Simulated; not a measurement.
Defect migration in ceria: O vacancy, charge state +2. The step: one O atom jumps into the vacancy from a nearby O site; the atom moves 2.32 Å along (0.00, -0.43, 0.00) of the unit cell; the moving atom starts with neighbours 2 Ce at 2.32, 2 Ce at 2.49; 4 O at 2.76, O at 2.94 Å and ends with 2 Ce at 2.32, 2 Ce at 2.49; 4 O at 2.76, O at 2.94 Å. A PBE band (plane-wave PAW, one k-point at (0.250, 0.250, 0.250), 96 host sites, 40 SCF runs with any check of the saddle's order, static, no finite-size correction) gives a forward barrier of 0.45 eV. The program found a first-order saddle point. The charge state is imposed; whether it is stable for some Fermi level was not computed. Forms of the defect that were not tried may lie lower.

Single points at the band's start and saddle point can refine it. Rough cost of one point, in units of the band's mean SCF on the same machine:

```csv
Level,Cost of one point
"PBE, a 2×2×2 k-point mesh shifted by half a step",about 4
"r2SCAN at 500 eV, one k-point at (0.250, 0.250, 0.250)",about 3
```

Which of these move the barrier by more than 0.1 eV, and how far does each move it?

Not one does. PBE, a 2×2×2 k-point mesh shifted by half a step: 0.00 eV; r2SCAN at 500 eV, one k-point at (0.250, 0.250, 0.250): +0.02 eV. Each functional is compared with PBE at the same k-points.

The program is an electronic-structure code.
